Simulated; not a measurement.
# A computed series for BN: pressure series

Start from BN in the h-BN type structure (space group P6_3/mmc, No. 194; a = 2.501 Å, c = 6.526 Å; layered, stacked along the Cartesian z axis).

Cell and atoms are relaxed at each pressure.

Level of theory: plane-wave PAW DFT at the r2SCAN+rVV10 level (unnamed code 500 eV), no spin-orbit coupling.

| variant | c/a ratio | smallest direct gap | lattice parameter a |
|---|---|---|---|
| base | 2.610 | 5.18 eV | 4.725 bohr |
| pressure −2 GPa | 2.870 | 5.29 eV | 4.735 bohr |
| pressure 0.9 GPa | 2.556 | 5.11 eV | 4.722 bohr |
| pressure 2.1 GPa | 2.502 | 5.05 eV | 4.717 bohr |
| pressure 4.5 GPa | 2.421 | 4.97 eV | 4.709 bohr |
| pressure 9 GPa | 2.319 | 4.92 eV | 4.695 bohr |
| pressure 15 GPa | 2.228 | 4.95 eV | 4.678 bohr |
| pressure 22.5 GPa | 2.145 | 4.97 eV | 4.659 bohr |
| pressure 30 GPa | 2.082 | 5.04 eV | 4.643 bohr |

From pressure 22.5 GPa on, the axis ratios lie over 15 % from the base's, so the cell there is far from its starting form. Load acts through the strain it causes; cell and atoms are relaxed under it. Stability against distortions was not tested. Competing high-pressure phases were not computed.
